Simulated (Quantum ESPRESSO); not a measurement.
Worked example: self-consistent single point of CoCl₂ (P-3m1, 3 atoms in the cell) in Quantum ESPRESSO

Method: PBEsol, PseudoDojo standard norm-conserving (PBESOL) pseudopotentials (plane waves; Quantum ESPRESSO).

Input:

```fortran
&CONTROL
  calculation = 'scf'
  prefix = 'CoCl2'
  outdir = './tmp'
  pseudo_dir = './'
  tprnfor = .true.
  tstress = .true.
/
&SYSTEM
  ibrav = 0
  nat = 3
  ntyp = 2
  ecutwfc = 100
  occupations = 'smearing'
  smearing = 'fermi-dirac'
  degauss = 0.0073499
  nspin = 2
  starting_magnetization(1) = 0.176
/
&ELECTRONS
  conv_thr = 1.0e-11
  mixing_beta = 0.4
/
ATOMIC_SPECIES
Co    58.9332  Co.upf
Cl    35.4500  Cl.upf
CELL_PARAMETERS {angstrom}
   3.5979579828     0.0000000000     0.0000000000
  -1.7989789914     3.1159230149     0.0000000000
   0.0000000000     0.0000000000    16.7042450000
ATOMIC_POSITIONS {angstrom}
Co    0.0000000000    0.0000000000    0.0000000000
Cl    1.7989789914    1.0386410050   15.3607225746
Cl    0.0000000000    2.0772820099    1.3435224253
K_POINTS {automatic}
7 7 2  0 0 0
```

The program printed (abridged):

```
     Message from routine setup:
     using ibrav=0 with symmetry is DISCOURAGED, use correct ibrav instead
     G-vector sticks info
     --------------------
     sticks:   dense  smooth     PW     G-vecs:    dense   smooth      PW
     Sum        1285    1285    361               170913   170913   25211

     bravais-lattice index     =            0
     lattice parameter (alat)  =       6.7992  a.u.
     unit-cell volume          =    1263.7648 (a.u.)^3
     number of atoms/cell      =            3
     number of atomic types    =            2
     number of electrons       =        31.00
     number of Kohn-Sham states=           20
     kinetic-energy cutoff     =     100.0000  Ry
     charge density cutoff     =     400.0000  Ry
     scf convergence threshold =      1.0E-11
     mixing beta               =       0.4000
     number of iterations used =            8  plain     mixing
     Exchange-correlation= PBESOL
                           (   1   4  10   8   0   0   0)

     crystal axes: (cart. coord. in units of alat)
               a(1) = (   1.000000   0.000000   0.000000 )
               a(2) = (  -0.500000   0.866025   0.000000 )
               a(3) = (   0.000000   0.000000   4.642702 )

     reciprocal axes: (cart. coord. in units 2 pi/alat)
               b(1) = (  1.000000  0.577350 -0.000000 )
               b(2) = (  0.000000  1.154701  0.000000 )
               b(3) = (  0.000000 -0.000000  0.215392 )

     ./Co.upf
     Pseudo is Norm-conserving + core correction, Zval = 17.0
     Using radial grid of 1388 points,  6 beta functions with:

     ./Cl.upf
     Pseudo is Norm-conserving + core correction, Zval =  7.0
     Using radial grid of 1028 points,  6 beta functions with:

     atomic species   valence    mass     pseudopotential
     Co               17.00    58.93320     Co( 1.00)
     Cl                7.00    35.45000     Cl( 1.00)

     Starting magnetic structure
     atomic species   magnetization
     Co              0.176
     Cl              0.000

     12 Sym. Ops., with inversion, found

   Cartesian axes

     site n.     atom                  positions (alat units)
         1        Co     tau(   1) = (   0.0000000   0.0000000   0.0000000  )
         2        Cl     tau(   2) = (   0.5000000   0.2886751   4.2692890  )
         3        Cl     tau(   3) = (   0.0000000   0.5773503   0.3734125  )

     number of k points=    16  Fermi-Dirac smearing, width (Ry)=  0.0073
                       cart. coord. in units 2pi/alat
        k(    1) = (   0.0000000   0.0000000   0.0000000), wk =   0.0102041
        k(    2) = (   0.0000000   0.0000000  -0.1076959), wk =   0.0102041
        k(    3) = (   0.0000000   0.1649572   0.0000000), wk =   0.0612245
   [... 13 lines left out ...]

     Dense  grid:   170913 G-vectors     FFT dimensions: (  45,  45, 216)

     Initial potential from superposition of free atoms

     starting charge      30.9997, renormalised to      31.0000

     negative rho (up, down):  3.156E-06 2.279E-06

     Self-consistent Calculation

     iteration #  1     ecut=   100.00 Ry     beta= 0.40
     Davidson diagonalization with overlap
     ethr =  1.00E-02,  avg # of iterations =  5.8

     Threshold (ethr) on eigenvalues was too large:
     Diagonalizing with lowered threshold

     Davidson diagonalization with overlap
     ethr =  3.06E-04,  avg # of iterations =  3.2

     negative rho (up, down):  1.448E-06 9.927E-07

     total energy              =    -371.17571512 Ry
     estimated scf accuracy    <       0.09290570 Ry

     total magnetization       =     2.98 Bohr mag/cell
     absolute magnetization    =     2.98 Bohr mag/cell

     iteration #  2     ecut=   100.00 Ry     beta= 0.40
     Davidson diagonalization with overlap
     ethr =  3.00E-04,  avg # of iterations =  4.1

     negative rho (up, down):  9.154E-07 5.838E-07

     total energy              =    -371.18751424 Ry
     estimated scf accuracy    <       0.06388816 Ry

     total magnetization       =     3.00 Bohr mag/cell
     absolute magnetization    =     3.00 Bohr mag/cell

     iteration #  3     ecut=   100.00 Ry     beta= 0.40
     Davidson diagonalization with overlap
     ethr =  2.06E-04,  avg # of iterations =  1.9

     negative rho (up, down):  5.525E-08 2.089E-08

     total energy              =    -371.19991688 Ry
     estimated scf accuracy    <       0.01284073 Ry

     total magnetization       =     3.00 Bohr mag/cell
     absolute magnetization    =     3.00 Bohr mag/cell

   [... 10 blocks of this kind left out ...]

     iteration # 14     ecut=   100.00 Ry     beta= 0.40
     Davidson diagonalization with overlap
     ethr =  4.24E-12,  avg # of iterations =  2.0

     total energy              =    -371.20112055 Ry
     estimated scf accuracy    <          9.2E-11 Ry

     total magnetization       =     3.00 Bohr mag/cell
     absolute magnetization    =     3.02 Bohr mag/cell

     iteration # 15     ecut=   100.00 Ry     beta= 0.40
     Davidson diagonalization with overlap
     ethr =  2.96E-13,  avg # of iterations =  2.2

     Magnetic moment per site  (integrated on atomic sphere of radius R)
     atom   1 (R=0.284)  charge= 15.2101  magn=  2.4997
     atom   2 (R=0.284)  charge=  5.3899  magn=  0.1891
     atom   3 (R=0.284)  charge=  5.3899  magn=  0.1891

     End of self-consistent calculation

 ------ SPIN UP ------------

          k = 0.0000 0.0000 0.0000 ( 21329 PWs)   bands (ev):

   -98.3969 -61.9632 -61.8381 -61.8381 -18.0583 -17.2846  -7.4576  -6.7449
    -6.7449  -4.7123  -4.7071  -4.7071  -4.5157  -4.4171  -4.4171  -2.8991
    -2.8991   1.6021   2.9603   3.7415

          k = 0.0000 0.0000-0.1077 ( 21256 PWs)   bands (ev):

   -98.3969 -61.9632 -61.8381 -61.8381 -18.0583 -17.2846  -7.4576  -6.7449
    -6.7449  -4.7123  -4.7071  -4.7071  -4.5157  -4.4171  -4.4171  -2.8991
    -2.8991   1.6030   2.9543   3.5942

   [... 14 blocks of this kind left out ...]

 ------ SPIN DOWN ----------

          k = 0.0000 0.0000 0.0000 ( 21329 PWs)   bands (ev):

   -95.9261 -59.3075 -59.2449 -59.2449 -17.8219 -17.0403  -7.0731  -5.4980
    -5.4980  -4.4921  -4.1849  -4.1849  -2.7287  -2.7287  -2.3001  -0.8448
    -0.8448   1.9076   3.1122   3.8109

          k = 0.0000 0.0000-0.1077 ( 21256 PWs)   bands (ev):

   -95.9261 -59.3075 -59.2449 -59.2449 -17.8219 -17.0403  -7.0731  -5.4980
    -5.4980  -4.4921  -4.1849  -4.1849  -2.7287  -2.7287  -2.3001  -0.8448
    -0.8448   1.9093   3.1020   3.6468

   [... 14 blocks of this kind left out ...]

     the Fermi energy is    -2.2975 ev

!    total energy              =    -371.20112055 Ry
     estimated scf accuracy    <          4.8E-12 Ry
     smearing contrib. (-TS)   =      -0.01009263 Ry
     internal energy E=F+TS    =    -371.19102792 Ry

     The total energy is F=E-TS. E is the sum of the following terms:
     one-electron contribution =   -1202.50210345 Ry
     hartree contribution      =     603.36621945 Ry
     xc contribution           =     -73.27209462 Ry
     ewald contribution        =     301.21695070 Ry

     total magnetization       =     3.00 Bohr mag/cell
     absolute magnetization    =     3.02 Bohr mag/cell

     convergence has been achieved in  15 iterations

     Forces acting on atoms (cartesian axes, Ry/au):

     atom    1 type  1   force =     0.00000000    0.00000000    0.00000000
     atom    2 type  2   force =     0.00000000    0.00000000    0.02309005
     atom    3 type  2   force =     0.00000000   -0.00000000   -0.02309005

     Total force =     0.032654     Total SCF correction =     0.000003

          total   stress  (Ry/bohr**3)                   (kbar)     P=      -19.93
  -0.00015668   0.00000000   0.00000000          -23.05        0.00        0.00
   0.00000000  -0.00015668  -0.00000000            0.00      -23.05       -0.00
   0.00000000  -0.00000000  -0.00009298            0.00       -0.00      -13.68

   JOB DONE.
```

The run converged in 15 iterations.

The starting cell comes from a database of computed structures (which also holds hypothetical and non-ambient phases and stackings), without a prior relaxation at this level. Its lattice was rescaled by a random factor within 2.5 % of one. The cell holds one CoCl₂ layer repeated every 16.7 Å along c, so this is in effect an isolated sheet with vacuum, not the bulk crystal, and the printed stress and pressure are averaged over the vacuum too. With one magnetic atom in the cell only a parallel order is possible.

Cost on one core of a shared machine: roughly 15 min.
